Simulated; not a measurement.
System: cubic perovskite SrVO₃. Method: r²SCAN (PAW).

Run with plane-wave cutoff 560 eV, 14×14×14 k mesh, Fermi–Dirac smearing 0.05 eV, no spin polarisation, scalar-relativistic PAW data made under PBE.

Results at a series of volumes:

| V (Å³/atom) | E − E_lowest (meV/atom) | P (GPa) |
|---|---|---|
| 10.546 | 28.48 | 14.33 |
| 10.770 | 12.19 | 9.03 |
| 10.995 | 2.94 | 4.27 |
| 11.219 | 0.00 | 0.00 |
| 11.443 | 2.72 | -3.83 |
| 11.668 | 10.53 | -7.26 |
| 11.892 | 22.89 | -10.35 |

Task: Estimate the bulk modulus and its pressure derivative from these points.

Result: V0 = 11.219 Å³/atom, B0 = 202 GPa, B′ = 4.4 (fit to the energies at full precision).

Measured, for comparison: equilibrium volume per atom 11.34 Å³/atom (temperature not stated, no zero-point or thermal correction; as tabulated in Marks et al. (2021), arXiv:2103.05797). Computed less measured: equilibrium volume per atom -1.1 %. A static lattice is as a rule a little smaller and stiffer than an uncorrected measurement, which can account for part of this in the equilibrium volume per atom.

Note: the relaxation could not lower the start's symmetry, so the cell can be a saddle point above a distorted one.

Static lattice: no zero-point or thermal effects.
